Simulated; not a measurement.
Base system: KTaO3 in the cubic perovskite structure (space group Pm-3m, No. 221; a = 4.024 Å). Axes: x, y, z lie along the cube axes.

Modification: compressive biaxial strain of 2.00 % in the plane normal to [111], as in epitaxy on a mismatched substrate; the out-of-plane cell vector and the atoms relax.

Calculations: DFT with PBE, PAW potentials and a 420 eV plane-wave cutoff, without spin-orbit coupling.

**Question.** Give the band edges at the high-symmetry points of the new zone, measured from its valence-band maximum.

**Answer.** 
| point | valence edge (eV) | conduction edge (eV) |
|---|---|---|
| Γ | -0.56 | 2.16 |
| T | 0.00 | 6.42 |
| H₂ | 0.00 | 6.40 |
| H₀ | 0.00 | 6.40 |
| L | -0.75 | 2.35 |
| S₀ | -0.05 | 4.99 |
| S₂ | -0.05 | 4.99 |
| F | -0.05 | 4.99 |

The gap is 2.16 eV, indirect, T → Γ.

Spin-orbit coupling, missing from the scalar runs, can matter with Ta. Whether these cells are dynamically stable was not tested. Labels are those of the standard path for the cell's own space group.
